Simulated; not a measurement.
System: Mg2BeN2 (model structure, started from the Ca2ZnN2 type, I4/mmm, No. 139, 5 atoms in the cell). Method: dielectric-dependent PBEsol hybrid (PAW).

Numerical settings: plane-wave cutoff 460 eV, 10×10×10 k mesh, Fermi–Dirac smearing 0.01 eV, exact-exchange fraction 0.176 as found, scalar-relativistic PAW data made under PBE.

The cell is the one relaxed with PBEsol. Conventional cell: a = 3.1115 Å, b = 3.1115 Å, c = 10.9807 Å, α = 90.00°, β = 90.00°, γ = 90.00°.

```
CELL_PARAMETERS angstrom
     -1.55576     1.55576     5.49036
      1.55576    -1.55576     5.49036
      1.55576     1.55576    -5.49036
ATOMIC_POSITIONS crystal
  Mg 0.66409 0.66409 0.00000
  Mg 0.33591 0.33591 0.00000
  Be 0.00000 0.00000 0.00000
  N  0.86052 0.86052 0.00000
  N  0.13948 0.13948 0.00000
```

Problem. List the 11 lowest band energies at Γ above −25 eV (eV, relative to the valence band maximum), grouping those that round alike.

Solution. At Γ: -15.33, -14.32, -5.84, -2.19, -0.78 (×2), -0.69 (×2), 2.09, 7.89, 9.18.

Note: the run warned that its exchange threshold was loose for the stress; the relaxation could raise the start's symmetry but not lower it, so the cell can be a saddle point; cell and atoms aren't relaxed at this level (largest force component 0.21 eV/Å, pressure -2.0 GPa).

A model structure was made by putting elements into a prototype or built by hand; it is no filed structure, need not be a known phase, and can be a saddle point held by its symmetry.

The program is a code for electronic structure.
